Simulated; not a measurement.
Start of a relaxation of a free linear chain of Sn atoms:

```yaml
crystal:
  lattice:
    - [11.00000, 0.00000, 0.00000]
    - [0.00000, 11.00000, 0.00000]
    - [0.00000, 0.00000, 5.60000]
  atoms:
    - { symbol: Sn, position: [0.50000, 0.50000, 0.00000] }
    - { symbol: Sn, position: [0.50000, 0.50000, 0.50000] }
```

These are PBE (plane waves to 420 eV, PAW) values and carry that method's errors. Mesh 1×1×54. No spin polarisation, so a magnetic state wasn't tested. It repeats along c; a and b span vacuum. A hypothetical model. Values not marked SOC lack spin–orbit coupling. Fermi–Dirac width 0.02 eV. The period is free, but the symmetry of the start keeps the chain straight and evenly spaced, so buckling into a zigzag and pairing of atoms weren't tested.

Problem. What does it relax into, and how much energy is released?

Solution. The free energy falls by 0.007 eV a period.

```yaml
crystal:
  lattice:
    - [11.00000, 0.00000, 0.00000]
    - [0.00000, 11.00000, 0.00000]
    - [0.00000, 0.00000, 5.52491]
  atoms:
    - { symbol: Sn, position: [0.50000, 0.50000, 0.00000] }
    - { symbol: Sn, position: [0.50000, 0.50000, 0.50000] }
```
